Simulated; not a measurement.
GaN-ML on GaN-ML on GaN-ML on GaN-ML on GaN-ML on GaN-ML (facing Ga atop N and N atop Ga, held by symmetry; GaN-ML a predicted or substrate-bound sheet, here free), space group P-3m1.

The geometry comes from a PBE+D3(BJ) relaxation.

```yaml
crystal:
  lattice:
    - [3.20705, 0.00000, 0.00000]
    - [-1.60352, 2.77738, 0.00000]
    - [0.00000, 0.00000, 34.75000]
  atoms:
    - { symbol: Ga, position: [0.33333, 0.66667, 0.31898] }
    - { symbol: N, position: [0.66667, 0.33333, 0.31739] }
    - { symbol: Ga, position: [0.66667, 0.33333, 0.39054] }
    - { symbol: N, position: [0.33333, 0.66667, 0.39088] }
    - { symbol: Ga, position: [0.33333, 0.66667, 0.46361] }
    - { symbol: N, position: [0.66667, 0.33333, 0.46358] }
    - { symbol: Ga, position: [0.66667, 0.33333, 0.53639] }
    - { symbol: N, position: [0.33333, 0.66667, 0.53642] }
    - { symbol: Ga, position: [0.33333, 0.66667, 0.60946] }
    - { symbol: N, position: [0.66667, 0.33333, 0.60912] }
    - { symbol: Ga, position: [0.66667, 0.33333, 0.68102] }
    - { symbol: N, position: [0.33333, 0.66667, 0.68261] }
```

Computed with PBE+D3(BJ) with spin-orbit coupling (plane waves to 420 eV, PAW). PBE gaps are too small against experiment. Its k-point mesh 12×12×1, Fermi–Dirac width 0.01 eV. A dipole correction is on.

Task: List the levels next to the gap at Γ of this cell's own (folded) zone, from the top of the valence band (the table ends after a fixed count of bands, which can cut a degenerate set).

Result: 
```tsv
band	E − E_v (eV)
v8	-0.517
v7	-0.517
v6	-0.487
v5	-0.487
v4	-0.482
v3	-0.482
v2	-0.275
v1	-0.275
c1	2.065
c2	2.065
c3	2.581
c4	2.581
c5	3.397
c6	3.397
c7	3.451
c8	3.451
```
